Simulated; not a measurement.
Candidates (primitive cells; geometry: cell and atoms relaxed with PBEsol):
A. Ca$_{3}$PN (Pm-3m), a = b = c = 4.662 Å, α = β = γ = 90.00°
B. RuP₂ (Pnnm), a = 5.103 Å, b = 5.869 Å, c = 2.862 Å, α = 90.00°, β = 90.00°, γ = 90.00°
C. BN (F-43m), a = b = c = 2.5492 Å, α = β = γ = 60.00°
D. AlP (F-43m), a = 3.868 Å, b = 3.868 Å, c = 3.868 Å, α = 60.00°, β = 60.00°, γ = 60.00°
E. BP (F-43m), a = b = c = 3.1962 Å, α = β = γ = 60.00°

Q: Rank these by band gap (lowest first), as PBEsol, rigid bands gives it.

A: B (0.46 eV), A (0.70 eV), E (1.11 eV), D (1.45 eV), C (4.30 eV)

Spin-orbit coupling is left out.

Formula and space group known from diffraction (Crystallography Open Database), not checked to be the room-temperature form: Ca3PN (Pm-3m), RuP2 (Pnnm).
